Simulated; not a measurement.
We consider EuNbO4 (C2/c, No. 15), described by r²SCAN (PAW).

Run with plane-wave cutoff 560 eV, 12×12×14 k mesh (along the axes of the cell as run), Fermi–Dirac smearing 0.05 eV, spin-polarised start, scalar-relativistic PAW data made under PBE.

Cell (relaxed with PBEsol):

```cif
data_Eu2Nb2O8
_chemical_formula_sum 'Eu2 Nb2 O8'
_space_group_name_H-M_alt 'P 1'
_space_group_IT_number 1
_cell_length_a 6.55107
_cell_length_b 6.55107
_cell_length_c 5.09844
_cell_angle_alpha 110.706
_cell_angle_beta 110.706
_cell_angle_gamma 114.571
loop_
_space_group_symop_operation_xyz
  'x, y, z'
loop_
_atom_site_label
_atom_site_type_symbol
_atom_site_fract_x
_atom_site_fract_y
_atom_site_fract_z
_atom_site_occupancy
Eu1 Eu 0.87083 0.12917 0.25000 1
Eu2 Eu 0.12917 0.87083 0.75000 1
Nb1 Nb 0.39627 0.60373 0.25000 1
Nb2 Nb 0.60373 0.39627 0.75000 1
O1 O 0.55430 0.13336 0.83638 1
O2 O 0.44570 0.86664 0.16362 1
O3 O 0.86664 0.44570 0.66362 1
O4 O 0.13336 0.55430 0.33638 1
O5 O 0.77016 0.70975 0.20211 1
O6 O 0.22984 0.29025 0.79789 1
O7 O 0.29025 0.22984 0.29789 1
O8 O 0.70975 0.77016 0.70211 1
```

Problem. Give the computed magnetic moment (largest site, within a sphere).

Solution. 
- magnetic moment (largest site, within a sphere): 5.95 μB

Note: the magnetic order (ferromagnetic) was assumed, not searched for or taken from measurement; the 4f shell is treated without U or exact exchange, so its levels and filling can be wrong; cell and atoms aren't relaxed at this level (largest force 0.11 eV/Å, pressure 2.3 GPa).

Moments are spin moments. In a real Eu³⁺ ion (4f⁶) the orbital moment opposes the spin and the ground state has J = 0, so this value isn't the moment that a magnetic measurement would give.

Spin–orbit coupling is not included.

The computed numbers hold no vibrational or temperature effects.

The program is an electronic-structure code.
